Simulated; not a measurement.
Take SnSe in the rock salt structure (space group Fm-3m, No. 225; a = 6.019 Å) as the base. Axes: x, y, z lie along the cube axes.

Computed with Kohn–Sham DFT with the r2SCAN functional, run with PAW and 500 eV plane waves, no spin-orbit coupling, earlier PAW set.

Before the change:

```
Item                             Value
-----------------------------  -------
Pressure                       0.0 GPa
Shortest interatomic distance  3.010 Å
```

Now apply this change: compressive biaxial strain of 1.48 % in the plane normal to [001], as in epitaxy on a mismatched substrate; the out-of-plane cell vector and the atoms relax.

Question: How does this affect the pressure, shortest interatomic distance and energy relative to the base?

Answer: The pressure (mean of the normal stresses, compression positive) goes from zero to 1.6 GPa; the shortest interatomic distance decreases by 0.045 Å, from 3.010 Å to 2.965 Å; the energy grows by 5.7 meV/atom.

No phonon test of stability was made. All final runs are without spin polarisation. Gaps under 0.05 eV, about the width of the smearing, are given as zero.
